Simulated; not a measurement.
Bond-angle distributions (per cent of the angles at each element, bins of 10°) of a relaxed model of amorphous Hf$_{18}$O$_{37}$Sr at 8.85 g/cm³. Method: PBE, scalar-relativistic without spin-orbit coupling (plane waves to 420 eV, PAW).

The cell was made by melting and quenching with the CHGNet potential and then relaxed with DFT. O atoms were pushed apart under 1.9 Å during the dynamics, to hinder bonds among them. The hot cell started wider than the set density and was brought back towards it in steps. It is the lowest in DFT energy of 2 quenches. It is a model cell: composition and starting density were chosen by hand, and all elements were melted together. No dispersion term was used. Its density started from a set value of 8.83 and ended at 8.85 g/cm³. Cooling (nominally 300 K/ps over its main leg) ran many orders faster than in experiment, which tends to leave more defects and strain. Values belong to this one cell of 56 atoms and scatter from quench to quench. It holds a single Sr atom, so the angles at Sr show one site's surroundings, not an average over sites. Volume and shape were free in the relaxation.

Neighbours within Hf-Hf 3.34 Å, Hf-O 2.68 Å, Hf-Sr 3.76 Å, O-O 1.58 Å, O-Sr 3.13 Å, Sr-Sr 4.18 Å count as bonded. Two cations that share two anions don't count as bonded, nor two that share one unless they lie closer than Hf-Hf 3.25 Å, Hf-Sr 3.66 Å, Sr-Sr 4.07 Å.

| angle (°) | at Hf | at O | at Sr |
|---|---|---|---|
| 50-60 | 0 | 0 | 8 |
| 60-70 | 5 | 0 | 28 |
| 70-80 | 28 | 0 | 6 |
| 80-90 | 15 | 3 | 8 |
| 90-100 | 8 | 27 | 0 |
| 100-110 | 10 | 33 | 14 |
| 110-120 | 6 | 12 | 11 |
| 120-130 | 6 | 7 | 6 |
| 130-140 | 6 | 7 | 11 |
| 140-150 | 7 | 9 | 0 |
| 150-160 | 5 | 2 | 6 |
| 160-170 | 4 | 1 | 3 |
| 170-180 | 1 | 0 | 0 |

They go with these counts of neighbours within the cut-offs, cation contacts included: Hf mean 6.3, most often 6; O mean 3.3, most often 3; the one Sr atom 9.
